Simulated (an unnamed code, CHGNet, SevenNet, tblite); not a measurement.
## How well does each level of theory give the elastic constant C12 of cubic perovskite KZnF₃?

Reference value: 52.7 ± 0.5 GPa (measured, temperature not stated, no zero-point or thermal correction; as tabulated in Vaitheeswaran et al. (2016), arXiv:1609.00541).

```csv
level (code),value (GPa),cell (Å³/atom)
GFN2-xTB (tblite),13.2,16.73
CHGNet 0.3.0 (CHGNet),46.4,14.12
SevenNet-0 (SevenNet),[?],14.04
SevenNet-l3i5 (SevenNet),45.7,14.06
LDA (unnamed code),61.5,12.54
PBE (unnamed code),[?],14.06
PBEsol (unnamed code),52.0,13.31
r²SCAN (unnamed code),54.8,13.25
```

Problem. Complete the blanks.

Solution. 
- SevenNet-0 (SevenNet), value (GPa): 45.1
- PBE (unnamed code), value (GPa): 47.1

Differences against the reference: GFN2-xTB -75 %, CHGNet 0.3.0 -12.0 %, SevenNet-0 -14.4 %, SevenNet-l3i5 -13.3 %, LDA +16.7 %, PBE -10.6 %, PBEsol -1.3 %, r²SCAN +4.0 %.

The reference's temperature isn't stated, so close values are not ranked against it. Off by more than 25 % (a bound picked here): GFN2-xTB (-75 %).

The measured value isn't corrected to a static lattice, so vibrations enter the comparison.  GFN2-xTB: the relaxed volume lies over a fifth from the starting cell. GFN2-xTB: the method was fitted mainly to molecules. GFN2-xTB: the run uses a supercell at the zone centre in place of a k mesh. GFN2-xTB, CHGNet 0.3.0, SevenNet-0, SevenNet-l3i5, LDA, PBE, PBEsol, r²SCAN: the relaxation could not lower the start's symmetry, so the cell can be a saddle point above a distorted one. Each level is taken at its own relaxed cell. Cutoffs differ between the levels. The unnamed code's density-functional and Hartree–Fock values are scalar-relativistic unless marked +SOC, with PAW data made under PBE.

Machine-learned potentials (CHGNet 0.3.0, SevenNet-0, SevenNet-l3i5) are trained on DFT data, which may include these solids.

Differences are worked out from the printed values.
